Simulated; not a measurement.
Start of a relaxation of Ni-slab on CeO2(111)-slab (a run towards one local minimum of the spacing) (the planes next to the gap being O below and Ni above; layers strained to one cell; started ferromagnetic):

```
CELL_PARAMETERS angstrom
      6.48465     0.00000     0.00000
     -3.24232     5.61587     0.00000
      0.00000     0.00000    34.09400
ATOMIC_POSITIONS crystal
  O  0.00000 0.00000 0.26398
  O  0.33333 0.66667 0.26398
  O  0.66667 0.33333 0.26398
  Ce 0.33333 0.33333 0.28705
  Ce 0.66667 0.00000 0.28705
  Ce 0.00000 0.66667 0.28705
  O  0.33333 0.00000 0.31012
  O  0.66667 0.66667 0.31012
  O  0.00000 0.33333 0.31012
  O  0.33333 0.33333 0.35627
  O  0.66667 0.00000 0.35627
  O  0.00000 0.66667 0.35627
  Ce 0.33333 0.00000 0.37934
  Ce 0.66667 0.66667 0.37934
  Ce 0.00000 0.33333 0.37934
  O  0.00000 0.00000 0.40241
  O  0.33333 0.66667 0.40241
  O  0.66667 0.33333 0.40241
  O  0.33333 0.00000 0.44856
  O  0.66667 0.66667 0.44856
  O  0.00000 0.33333 0.44856
  Ce 0.00000 0.00000 0.47163
  Ce 0.33333 0.66667 0.47163
  Ce 0.66667 0.33333 0.47163
  O  0.33333 0.33333 0.49470
  O  0.66667 0.00000 0.49470
  O  0.00000 0.66667 0.49470
  Ni 0.23810 0.04762 0.55923
  Ni 0.38095 0.47619 0.55923
  Ni 0.52381 0.90476 0.55923
  Ni 0.66667 0.33333 0.55923
  Ni 0.80952 0.76191 0.55923
  Ni 0.95238 0.19048 0.55923
  Ni 0.09524 0.61905 0.55923
  Ni 0.04762 0.80952 0.61816
  Ni 0.19048 0.23809 0.61816
  Ni 0.33333 0.66667 0.61816
  Ni 0.47619 0.09524 0.61816
  Ni 0.61905 0.52381 0.61816
  Ni 0.76191 0.95238 0.61816
  Ni 0.90476 0.38095 0.61816
  Ni 0.00000 0.00000 0.67709
  Ni 0.14286 0.42857 0.67709
  Ni 0.28571 0.85714 0.67709
  Ni 0.42857 0.28571 0.67709
  Ni 0.57143 0.71429 0.67709
  Ni 0.71429 0.14286 0.67709
  Ni 0.85714 0.57143 0.67709
  Ni 0.23810 0.04762 0.73602
  Ni 0.38095 0.47619 0.73602
  Ni 0.52381 0.90476 0.73602
  Ni 0.66667 0.33333 0.73602
  Ni 0.80952 0.76191 0.73602
  Ni 0.95238 0.19048 0.73602
  Ni 0.09524 0.61905 0.73602
```
Starting moments (μB, in the order of the record's atoms O O O Ce Ce Ce O O O O O O Ce Ce Ce O O O O O O Ce Ce Ce O O O Ni Ni Ni Ni Ni Ni Ni Ni Ni Ni Ni Ni Ni Ni Ni Ni Ni Ni Ni Ni Ni Ni Ni Ni Ni Ni Ni Ni): 0.0 0.0 0.0 0.0 0.0 0.0 0.0 0.0 0.0 0.0 0.0 0.0 0.0 0.0 0.0 0.0 0.0 0.0 0.0 0.0 0.0 0.0 0.0 0.0 0.0 0.0 0.0 0.7 0.7 0.7 0.7 0.7 0.7 0.7 0.7 0.7 0.7 0.7 0.7 0.7 0.7 0.7 0.7 0.7 0.7 0.7 0.7 0.7 0.7 0.7 0.7 0.7 0.7 0.7 0.7.

Calculation: PBE+D3(BJ) (plane waves to 420 eV, PAW). Scalar-relativistic, without spin–orbit coupling; cerium has no Hubbard term. Its k-point mesh 6×6×1, Fermi–Dirac width 0.05 eV. A dipole correction is on.

Held fixed: the whole cell; x and y of atoms 42, 43, 44, 45, 46, 47, 48, 49, 50, 51, 52, 53, 54, 55 are held; free forces relaxed under 0.02 eV/Å.

**Question.** What does it relax into, and how much energy is released?

**Answer.** The energy falls by 1.103 eV, and the end has space group P3, which the start had and the run cannot lower; the largest move of an atom within the cell is 0.268 Å (O27).

```
CELL_PARAMETERS angstrom
      6.48465     0.00000     0.00000
     -3.24232     5.61587     0.00000
      0.00000     0.00000    34.09400
ATOMIC_POSITIONS crystal
  O  0.00000 0.00000 0.26118
  O  0.33333 0.66667 0.26119
  O  0.66667 0.33333 0.26117
  Ce 0.33333 0.33336 0.28538
  Ce 0.66664 0.99997 0.28538
  Ce 0.00003 0.66667 0.28538
  O  0.33337 0.00015 0.30988
  O  0.66678 0.66663 0.30988
  O  0.99985 0.33322 0.30988
  O  0.33338 0.33340 0.35604
  O  0.66660 0.99998 0.35604
  O  0.00002 0.66662 0.35604
  Ce 0.33368 0.00127 0.37986
  Ce 0.66759 0.66632 0.37986
  Ce 0.99873 0.33241 0.37986
  O  0.00000 0.00000 0.40483
  O  0.33333 0.66667 0.40471
  O  0.66667 0.33333 0.40500
  O  0.33336 0.00275 0.45188
  O  0.66939 0.66664 0.45188
  O  0.99725 0.33061 0.45188
  Ce 0.00000 0.00000 0.47456
  Ce 0.33333 0.66667 0.47303
  Ce 0.66667 0.33333 0.47537
  O  0.33301 0.33760 0.50252
  O  0.66240 0.99541 0.50252
  O  0.00459 0.66699 0.50252
  Ni 0.23901 0.04767 0.55971
  Ni 0.37904 0.46841 0.55430
  Ni 0.53159 0.91062 0.55430
  Ni 0.66667 0.33333 0.56173
  Ni 0.80866 0.76099 0.55971
  Ni 0.95233 0.19134 0.55971
  Ni 0.08938 0.62096 0.55430
  Ni 0.04796 0.80906 0.61719
  Ni 0.19094 0.23890 0.61719
  Ni 0.33333 0.66667 0.61339
  Ni 0.47639 0.09177 0.61766
  Ni 0.61538 0.52361 0.61766
  Ni 0.76110 0.95204 0.61719
  Ni 0.90823 0.38462 0.61766
  Ni 0.00000 0.00000 0.67631
  Ni 0.14286 0.42857 0.67563
  Ni 0.28571 0.85714 0.67563
  Ni 0.42857 0.28571 0.67622
  Ni 0.57143 0.71429 0.67563
  Ni 0.71429 0.14286 0.67622
  Ni 0.85714 0.57143 0.67622
  Ni 0.23810 0.04762 0.73496
  Ni 0.38095 0.47619 0.73477
  Ni 0.52381 0.90476 0.73477
  Ni 0.66667 0.33333 0.73524
  Ni 0.80952 0.76190 0.73496
  Ni 0.95238 0.19048 0.73496
  Ni 0.09524 0.61905 0.73477
```
Starting moments (μB, in the order of the record's atoms O O O Ce Ce Ce O O O O O O Ce Ce Ce O O O O O O Ce Ce Ce O O O Ni Ni Ni Ni Ni Ni Ni Ni Ni Ni Ni Ni Ni Ni Ni Ni Ni Ni Ni Ni Ni Ni Ni Ni Ni Ni Ni Ni): 0.0 0.0 0.0 0.0 0.0 0.0 0.0 0.0 0.0 0.0 0.0 0.0 0.0 0.0 0.0 0.0 0.0 0.0 0.0 0.0 0.0 0.0 0.0 0.0 0.0 0.0 0.0 0.7 0.7 0.7 0.7 0.7 0.7 0.7 0.7 0.7 0.7 0.7 0.7 0.7 0.7 0.7 0.7 0.7 0.7 0.7 0.7 0.7 0.7 0.7 0.7 0.7 0.7 0.7 0.7.
